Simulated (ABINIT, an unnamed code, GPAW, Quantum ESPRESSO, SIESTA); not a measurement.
# Code comparison for Te (P3_121, 3 atoms in the cell)

Self-consistent single point.

```xyz
3
Lattice="2.2572 -3.9096 0.0000 2.2572 3.9096 0.0000 0.0000 0.0000 6.0023" Properties=species:S:1:pos:R:3 pbc="T T T"
Te     0.5936     1.0282     4.0016
Te     3.3271     0.0000     0.0000
Te     0.5936    -1.0282     2.0008
```

Shared settings, as the unnamed code writes them: kpoints.mp_grid.grid = 4 4 3; scf.occupations.method = fermi_dirac; scf.occupations.width = 0.05 eV. Potentials and cutoffs stand in the table.

| code | model | pressure (GPa) | largest force (eV/Å) | gap on the mesh (eV) | cutoff |
|---|---|---|---|---|---|
| ABINIT | PBE, PAW (JTH v2.0 PBE PAW) | 0.33 | 0.163 | 0.897 | 40 Ry |
| GPAW | PBE, GPAW PAW datasets PBE (gpaw-data 1.0.1) | -0.03 | 0.053 | 0.896 | 600 eV |
| Quantum ESPRESSO | PBE, SSSP 1.1.2 efficiency (PBE) pseudopotentials | 0.30 | 0.182 | 0.894 | 40 Ry |
| unnamed code | PBE, default PAW files | 0.28 | 0.092 | 0.903 | default |
| SIESTA | GGA PBE, numerical atomic orbitals DZP, PseudoDojo PBE standard norm-conserving potentials (rewritten from UPF to PSML) | 1.25 | 0.759 | 0.879 | grid 300 Ry |

Gaps are read on the mesh. A coarse mesh can miss the band edges, so the gap over the whole zone can be smaller, and these values are not converged in the mesh.

On the unnamed code's run: spin-orbit coupling is off.

The spread over the programs that give each value: pressure within 1.28 GPa; largest force within 0.706 eV/Å; gap on the mesh within 0.024 eV.

SIESTA uses small atom-centred bases, whose incompleteness enters pressures, forces and empty levels differently from a plane-wave cutoff. The unnamed code's pressure is given at a fixed set of plane waves, as the other plane-wave codes print theirs. In the force vectors, SIESTA (by 0.631) lies more than 0.08 eV/Å from the median of the plane-wave programs.

On the base mesh (5 5 3) the same programs gave: the unnamed code pressure 0.20 GPa, gap on the mesh 1.012 eV; Quantum ESPRESSO pressure 0.22 GPa, gap on the mesh 1.001 eV; ABINIT pressure 0.26 GPa, gap on the mesh 1.005 eV; GPAW pressure -0.10 GPa, gap on the mesh 1.006 eV; SIESTA pressure 1.15 GPa, gap on the mesh 0.986 eV.

The values differ from the base mesh's, so the mesh still matters here: the table compares the programs at equal settings.

The starting cell has typed, rounded lattice constants, without a prior relaxation at this level. Its lattice was rescaled by a random factor within 2.5 % of one.

Left out of this page: CP2K (on another mesh).

Keys are those of the unnamed code.
